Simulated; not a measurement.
## TaN under a change: Ta → Y

Start from TaN in the rock salt structure (space group Fm-3m, No. 225; a = 4.396 Å).

The change: Y takes the place of Ta on all its sites, then cell and atoms are relaxed.

Computed with r2SCAN (plane waves to 500 eV, PAW, spin-orbit coupling left out). k-mesh 12×12×12 (Γ-centred); smearing 0.05 eV (Fermi–Dirac), for the changed cell.

The volume per atom rises by 4.05 Å³, from 10.62 Å³ to 14.67 Å³ and the density falls by 9.41 g/cm³ (15.24 g/cm³ → 5.83 g/cm³). The lattice parameter a increases by 0.4994 Å, from 4.396 Å to 4.896 Å and the shortest interatomic distance rises by 0.250 Å, from 2.198 Å to 2.448 Å. The band gap becomes 0.58 eV (base: zero) and the gap character changes from absent to indirect, Γ → X. The electron mass is 1.3 mₑ along k, 0.15 mₑ across (at X) and the hole mass (degenerate bands, along [100]) comes out as 0.17, 1.1, 1.1 mₑ (at Γ).

Final structure:

```
YN
1.0
    0.00000     2.44783     2.44783
    2.44783     0.00000     2.44783
    2.44783     2.44783     0.00000
N Y
1 1
Direct
  0.00000   0.00000   0.00000
  0.50000   0.50000   0.50000
```

Masses are band curvatures over ±0.01 Å⁻¹ around the edge. Along k means along the line from Γ to the band edge. Stability against distortions was not tested. The final runs are not spin-polarised. This is not the structure that TaN has at room temperature and ambient pressure.

The program is an electronic-structure code.
